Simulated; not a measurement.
Subject: the energy of one form of CaMg(HO)4 over another. The value is E(A) − E(B), in meV per atom.

A: CaMg(HO)4 (P2/m), 10 atoms in the cell; this is a hypothetical ordering of Ca and Mg on the metal sites of a brucite-type hydroxide, with both metals in each layer, k-point mesh 10×8×6 on the run's own vectors.
```yaml
crystal:
  lattice:
    - [0.00000, -3.36221, 0.00000]
    - [-4.69230, 0.00000, 0.04305]
    - [0.05204, 0.00000, -5.90132]
  atoms:
    - { symbol: Mg, position: [0.00000, 0.00000, 0.00000] }
    - { symbol: H, position: [0.00000, 0.44086, 0.71115] }
    - { symbol: H, position: [0.50000, 0.56451, 0.85418] }
    - { symbol: O, position: [0.00000, 0.23461, 0.69923] }
    - { symbol: O, position: [0.50000, 0.77129, 0.84999] }
    - { symbol: Ca, position: [0.50000, 0.00000, 0.50000] }
    - { symbol: H, position: [0.50000, 0.43549, 0.14582] }
    - { symbol: H, position: [0.00000, 0.55914, 0.28885] }
    - { symbol: O, position: [0.50000, 0.22871, 0.15001] }
    - { symbol: O, position: [0.00000, 0.76539, 0.30077] }
```

B: CaMg(HO)4 (P-3m1), 10 atoms in the cell; this is a hypothetical ordering on the same brucite-type sites, with layers of Mg and of Ca in turn, k-point mesh 12×12×4 on the run's own vectors.
```
CELL_PARAMETERS angstrom
      3.36823     0.00000     0.00000
     -1.68412     2.91698     0.00000
      0.00000     0.00000     9.42995
ATOMIC_POSITIONS crystal
  Mg 0.00000 0.00000 0.00000
  H  0.66667 0.33333 0.26663
  H  0.33333 0.66667 0.20826
  O  0.66667 0.33333 0.36946
  O  0.33333 0.66667 0.10522
  Ca 0.00000 0.00000 0.50000
  H  0.66667 0.33333 0.79174
  H  0.33333 0.66667 0.73337
  O  0.66667 0.33333 0.89478
  O  0.33333 0.66667 0.63054
```

Computed with an electronic-structure code (plane waves, PAW), the program's default PAW set, cutoff 420 eV, 500 eV for r2SCAN. The structures are at rest with PBE+D3(BJ); other levels are single points on them. HSE06 runs on coarser k-point meshes, mended by the PBE difference between the two meshes. Neutral cells; Fermi-Dirac smearing of at most 0.05 eV in the solids, energies taken to zero width. The lattices are those relaxed with PBE+D3(BJ), so at other levels the solids can be strained, which adds to the spread. A dispersion term (D3(BJ), or D4 for r2SCAN) was computed beside these levels and is taken off wherever the name lacks it. No zero-point or thermal terms. The structures are the rest points that the relaxations reached, not proven lowest.

Task: What is the computed value (HSE06)?

Result: -16 meV/atom for A less B, so CaMg(HO)4 (P2/m) (A) lies lower.

Task: What do the other levels give, and how wide is the spread?

Result: 
| Functional | value (meV/atom) | less HSE06 |
|---|---|---|
| PBE | -14 | 2 |
| r2SCAN | -15 | 1 |

The levels shown span only 2 meV/atom, too little to tell them apart.

The program is a code for electronic structure.
